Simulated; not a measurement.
The parent structure is La2O3 (space group P-3m1, No. 164; a = 3.9062 Å, c = 6.0399 Å). Axes: x lies along a and z along c of the hexagonal cell.

Level of theory: PBEsol/PAW, spin-orbit coupling left out.

For the base:

| Quantity | Result |
|---|---|
| Gap character | indirect, point on the H–A line near H → K |

Perturbation: compressive biaxial strain of 1.39 % in the plane normal to [001], as in epitaxy on a mismatched substrate; the out-of-plane cell vector and the atoms relax.

How does this affect the gap character and out-of-plane strain?

The gap character changes from indirect, point on the H–A line near H → K, to indirect, K → M; the out-of-plane strain amounts to +1.79 %.

Stability against distortions was not tested. The base started in C2/m and relaxed to P-3m1 at this level.
